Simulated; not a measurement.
Consider LiF in the rock salt structure (space group Fm-3m, No. 225; a = 4.008 Å). Axes: x, y, z lie along the cube axes.

All numbers come from DFT with PBEsol, PAW potentials and a 420 eV plane-wave cutoff, scalar-relativistic without spin-orbit coupling.

Before the change:

```
Property           Value
---------------  -------
Band gap         9.05 eV
Volume per atom  8.05 Å³
```

Perturbation: compressive biaxial strain of 2.50 % in the plane normal to [111], as in epitaxy on a mismatched substrate; the out-of-plane cell vector and the atoms relax.

Question: What happens to the band gap and volume per atom?

Answer: The band gap grows by 0.30 eV to 9.35 eV; the volume per atom falls by 0.32 Å³ (8.05 Å³ → 7.73 Å³).

No phonon test of stability was made.
